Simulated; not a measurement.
# Response to strain in TiC

Start from TiC in the rock salt structure (space group Fm-3m, No. 225; relaxed with 0.1 eV smearing).

```
CELL_PARAMETERS angstrom
      0.00000     2.16654     2.16654
      2.16654     0.00000     2.16654
      2.16654     2.16654     0.00000
ATOMIC_POSITIONS crystal
  Ti 0.00000 0.00000 0.00000
  C  0.50000 0.50000 0.50000
```

Cartesian axes are those of the cell as printed.

Strains are applied to the cell and any free atomic positions relax.

Calculations: PBE, no SOC.

Notes on the quantities. energy relative to the base: free energy F.

| uniaxial strain ε_zz (%) | energy relative to the base (meV/atom) |
|---|---|
| 0 | 0.0 |
| 0.5 | ? |
| 1 | 1.6 |
| 1.5 | 3.4 |
| 2 | 6.0 |
| 2.5 | 9.2 |
| 3 | 13.0 |

Task: Fit ΔE = Aε² + Bε³ (ε in %) to the rows shown and predict the withheld row.

Result: Least squares on the printed values gives A = 1.61 and B = -0.055 meV/atom (largest residual 0.0 meV/atom); this predicts 0.4 meV/atom, and the run gives 0.4 meV/atom, in agreement.

Whether these cells are dynamically stable was not tested. All final runs are without spin polarisation.
